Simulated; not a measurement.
**PbS: pressure series**

Start from PbS in the rock salt structure (space group Fm-3m, No. 225).

```yaml
crystal:
  lattice:
    - [0.00000, 3.00453, 3.00453]
    - [3.00453, 0.00000, 3.00453]
    - [3.00453, 3.00453, 0.00000]
  atoms:
    - { symbol: Pb, position: [0.00000, 0.00000, 0.00000] }
    - { symbol: S, position: [0.50000, 0.50000, 0.50000] }
```

Cell and atoms are relaxed at each pressure.

Levels (PAW): PBE (420 eV, scalar-relativistic without spin-orbit coupling); PBEsol (420 eV, scalar-relativistic without spin-orbit coupling).

The base cell above is that of PBE; each level relaxes its own structures.

```tsv
case	volume per atom, PBE	volume per atom, PBEsol
pressure −2 GPa	28.27 Å³	…
pressure −1 GPa	27.67 Å³	…
pressure 0.3 GPa	26.97 Å³	25.58 Å³
pressure 0.7 GPa	26.77 Å³	25.42 Å³
pressure 1.5 GPa	26.41 Å³	…
pressure 3 GPa	25.78 Å³	24.57 Å³
pressure 5 GPa	25.04 Å³	…
pressure 7.5 GPa	24.25 Å³	23.24 Å³
pressure 10 GPa	23.55 Å³	22.64 Å³
```

Q: What belongs in the blanks?

A: 
- pressure −2 GPa, volume per atom, PBEsol: 26.66 Å³
- pressure −1 GPa, volume per atom, PBEsol: 26.17 Å³
- pressure 1.5 GPa, volume per atom, PBEsol: 25.11 Å³
- pressure 5 GPa, volume per atom, PBEsol: 23.93 Å³

PBE lies above PBEsol in every row, by 0.92 Å³ to 1.61 Å³. They put the cases in the same order.

Load acts through the strain it causes; cell and atoms are relaxed under it. No phonon test of stability was made. No other phases were tried under pressure. The base started in Pnma and relaxed to Fm-3m at this level. All final runs are without spin polarisation.
